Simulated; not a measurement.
The parent structure is MoTe₂ (space group Fm-3m, No. 225; a = 6.658 Å; a hypothetical phase, not in the database extracts checked).

Calculations: PBE (PAW; 420 eV plane waves; scalar-relativistic without spin-orbit coupling), earlier PAW set.

For the base:

```
Item                             Result
-------------------  ------------------
Magnetic state       not spin-polarised
Lattice parameter a             6.658 Å
```

One thing is altered: every Te is replaced by S, then cell and atoms are relaxed.

Tabulated Pauling electronegativity and covalent radius: Te 2.10, 1.38 Å; S 2.58, 1.05 Å.

Problem. What happens to the lattice parameter a, and does the sulfide carry a moment when run with spin polarisation?

Solution. The lattice parameter a decreases by 0.710 Å to 5.948 Å. The sulfide comes out ferromagnetic, with 1.37 μB on Mo. The telluride was run without spin polarisation, so these runs don't show whether the swap creates the moment, and the change in a compares a ferromagnetic cell with a non-magnetic one.

Other magnetic orders of this fluorite-type cell were not ruled out; real MoS2 is layered and non-magnetic. No phonon test of stability was made. As relaxed here, MoS2 is a hypothetical phase, not in the database extracts checked. Spin-polarised in the final run: MoS2; the other runs are not. MoTe2 has a high density of states at the Fermi level and may be magnetic at this level.
